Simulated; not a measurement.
The reference is MoSi2 (space group I4/mmm, No. 139; a = 3.2017 Å, c = 7.8186 Å). Axes: x, y, z lie along a, b, c of the conventional cell.

Computed with r2SCAN, PAW, 500 eV (spin-orbit coupling left out).

Strains are applied to the cell and any free atomic positions relax; under biaxial strain the out-of-plane vector relaxes too.

One change was made to it. Results:

The shortest interatomic distance shrinks by 0.0219 Å (2.575 Å → 2.554 Å); the pressure (mean of the normal stresses, compression positive) goes from zero to 13.9 GPa; the energy increases by 60 meV/atom.

Which of these changes matches the shifts?
A. biaxial strain +1.43 %, plane normal [001], relaxed out of plane
B. uniaxial strain ε_xx = −5.61 %
C. biaxial strain −0.19 %, plane normal [001], relaxed out of plane
D. biaxial strain +2.12 %, plane normal [001], relaxed out of plane

B, uniaxial strain ε_xx = −5.61 %. For comparison, the energy relative to the base in the other runs: biaxial strain −0.19 %, plane normal [001], relaxed out of plane gives +0.2 meV/atom; biaxial strain +2.12 %, plane normal [001], relaxed out of plane gives +18 meV/atom; biaxial strain +1.43 %, plane normal [001], relaxed out of plane gives +8.2 meV/atom.

A case with no gap was solved on a k-mesh chosen for an insulator, which is coarse for it. Without a gap, meshes like the base's 14×14×14 leave anisotropic stresses uncertain by several tenths of a GPa, and small strain energies with them. Stability against distortions was not tested. The final runs are not spin-polarised.
